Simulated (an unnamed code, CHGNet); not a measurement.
**Al₄C₃ (R-3m, No. 166): properties by level of theory**

```csv
level (code),equilibrium lattice constant a (Å),c axis length (Å)
CHGNet 0.3.0 (CHGNet),3.360,25.040
PBE (unnamed code),…,…
PBEsol (unnamed code),3.338,24.981
PBE-D3(BJ) (unnamed code),3.328,24.905
PBE-D4 (unnamed code),3.328,24.908
```

**Question.** Some entries are withheld; supply them.

**Answer.** 
- PBE (unnamed code), equilibrium lattice constant a (Å): 3.355
- PBE (unnamed code), c axis length (Å): 25.124

The unnamed code's density-functional and Hartree–Fock values are scalar-relativistic unless marked +SOC, with PAW data made under PBE.

The computed numbers hold no vibrational or temperature effects.
